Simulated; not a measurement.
KCdF3 (Pm-3m), PBEsol, rigid bands run with an electronic-structure code: band gap 2.96 eV, N_c = 7.50e18 cm⁻³ and N_v = 4.54e20 cm⁻³ at 300 K, conductivity masses of 0.454 mₑ (electrons) and 1.03 mₑ (holes). Take k_BT = 0.02585 eV.

Question: A film of it is 3 nm thick. Estimate the confinement energies in an infinite well.

Answer: ħ²π²/(2m t²) = 0.376 eV·nm²/(m/mₑ × t²) gives 92.0 meV for electrons and 40.6 meV for holes, so the gap would widen to about 3.09 eV. Finite barriers and nonparabolic bands lower this, and with several valleys or bands the heaviest mass along the normal sets the lowest level, not this average.

Question: Find the intrinsic carrier density and the intrinsic Fermi level.

Answer: n_i = √(N_c N_v) exp(−E_g/2k_BT) = 5.84e19 × exp(−57.25) = 8.0e-6 cm⁻³. The level lies (k_BT/2) ln(N_v/N_c) = 53 meV from mid-gap (positive towards the conduction band). Each 0.1 eV added to the gap lowers n_i by a factor of 6.9.

Question: What thermal injection velocity √(2k_BT/πm) limits a ballistic channel?

Answer: 7.98e6 cm/s for electrons and 5.30e6 cm/s for holes, a ratio of √(m_h/m_e) = 1.51, for dilute carriers.

Rigid, parabolic bands with the computed gap, which PBEsol makes far too small for a fluoride like this, so the true n_i is lower by many orders of magnitude; masses take one relaxation time for all states. Spin-orbit coupling is left out; where it splits the top of the valence band, N_v and the p-type Seebeck coefficient come out somewhat high without it.

The cell is held in the cubic perovskite structure (Pm-3m), KCdF3's high-temperature phase; at room temperature the octahedra tilt and the crystal is orthorhombic.
